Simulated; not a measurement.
BAs (space group P4_2/mnm, No. 136; a hypothetical phase, not in the database extracts checked)

Space group P4₂/mnm (No. 136); a = b = 5.8372 Å, c = 3.3617 Å, α = β = γ = 90.00°

| atom | site | symmetry | x | y | z |
|---|---|---|---|---|---|
| B | 4g | m.2m | 0.1773 | 0.1773 | 0.5000 |
| As | 4f | m.2m | 0.3184 | 0.3184 | 0.0000 |

Level of theory: PBEsol, scalar-relativistic without spin-orbit coupling. Γ-centred 6×6×10 mesh, Fermi–Dirac width 0.05 eV.

| Property | Value |
|---|---|
| Volume per atom | 14.32 Å³ |
| Density | 4.97 g/cm³ |
| Band gap | 0.61 eV, indirect, Γ → k = (0, 0, 0.300) in the run's primitive reciprocal basis |
| Electron mass | 0.45 mₑ along k, 0.34 mₑ across |
| Total energy | -2482.754 eV/atom (σ→0; compares only within this code and set-up) |

Masses are band curvatures over ±0.01 Å⁻¹ around the edge. Along k means along the line from Γ to the band edge. Stability against distortions was not tested.
